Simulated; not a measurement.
ZnTe, point defects

The reference is an 8-atom supercell of ZnTe in the zinc blende structure (space group F-43m, No. 216; a = 6.1791 Å) at its relaxed geometry.

One neutral defect a cell, atoms relaxed at fixed cell.

Level of theory: PBE, without spin-orbit coupling.

```csv
case,largest displacement of a host atom from its site in the perfect cell,pressure
perfect supercell,–,0.0 GPa
Li interstitial (started 2.68 Å from the nearest host atom),0.03 Å,3.2 GPa
Te vacancy,1.56 Å,-0.8 GPa
Zn on a Te site (antisite),?,?
"Zn interstitial (started 2.52 Å from the nearest host atom), symmetric start",0.05 Å,5.0 GPa
```

Problem. What belongs in the blanks?

Solution. 
- Zn on a Te site (antisite), largest displacement of a host atom from its site in the perfect cell: 0.04 Å
- Zn on a Te site (antisite), pressure: -0.6 GPa

In so small a cell the defect repeats every few ångströms: this is an ordered compound, not a dilute defect. The mesh was chosen for an insulator and is coarse for the gapless case. The Zn interstitial had a symmetric start (R3m), relaxed to the higher symmetry P-43m and may sit on a saddle; the other defects started slightly shaken. Seeded moments were not kept for Li interstitial (started 2.68 Å from the nearest host atom), Te vacancy, Zn on a Te site (antisite) and Zn interstitial (started 2.52 Å from the nearest host atom).
